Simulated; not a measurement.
**BN: response to strain**

Start from BN in the zinc blende structure (space group F-43m, No. 216; a = 3.581 Å). Axes: x, y, z lie along the cube axes.

Strains are applied to the cell and any free atomic positions relax; under biaxial strain the out-of-plane vector relaxes too.

All numbers come from Kohn–Sham DFT with the LDA functional, run with PAW and 420 eV plane waves, spin-orbit coupling left out.

```json
[
 {"case": "base", "electron mass": "0.90 mₑ along k, 0.30 mₑ across (at X)", "out-of-plane strain": "–"},
 {"case": "biaxial strain −3.00 %, plane normal [001], relaxed out of plane", "electron mass": "0.84 mₑ along k, 0.30 mₑ across (at X)", "out-of-plane strain": "+1.37 %"},
 {"case": "biaxial strain −2.50 %, plane normal [001], relaxed out of plane", "electron mass": "0.85 mₑ along k, 0.30 mₑ across (at X)", "out-of-plane strain": "+1.15 %"},
 {"case": "biaxial strain −2.00 %, plane normal [001], relaxed out of plane", "electron mass": "0.86 mₑ along k, 0.30 mₑ across (at X)", "out-of-plane strain": "+0.92 %"},
 {"case": "biaxial strain −1.50 %, plane normal [001], relaxed out of plane", "electron mass": "0.87 mₑ along k, 0.30 mₑ across (at X)", "out-of-plane strain": "(withheld)"},
 {"case": "biaxial strain −1.00 %, plane normal [001], relaxed out of plane", "electron mass": "0.88 mₑ along k, 0.30 mₑ across (at X)", "out-of-plane strain": "+0.46 %"},
 {"case": "biaxial strain +0.50 %, plane normal [001], relaxed out of plane", "electron mass": "0.89 mₑ along k, 0.30 mₑ across (at X)", "out-of-plane strain": "-0.23 %"},
 {"case": "biaxial strain +1.50 %, plane normal [001], relaxed out of plane", "electron mass": "0.87 mₑ along k, 0.30 mₑ across (at X)", "out-of-plane strain": "-0.70 %"},
 {"case": "biaxial strain +2.50 %, plane normal [001], relaxed out of plane", "electron mass": "0.85 mₑ along k, 0.30 mₑ across (at X)", "out-of-plane strain": "(withheld)"},
 {"case": "biaxial strain +3.00 %, plane normal [001], relaxed out of plane", "electron mass": "0.84 mₑ along k, 0.31 mₑ across (at X)", "out-of-plane strain": "-1.42 %"}
]
```

Some entries are withheld; estimate them.


- biaxial strain −1.50 %, plane normal [001], relaxed out of plane, out-of-plane strain: +0.69 %
- biaxial strain +2.50 %, plane normal [001], relaxed out of plane, out-of-plane strain: -1.18 %

The levels and masses belong to the bands next to the band gap. Effective masses come from finite differences of ±0.01 Å⁻¹. Along k means along the line from Γ to the band edge. Whether these cells are dynamically stable was not tested.
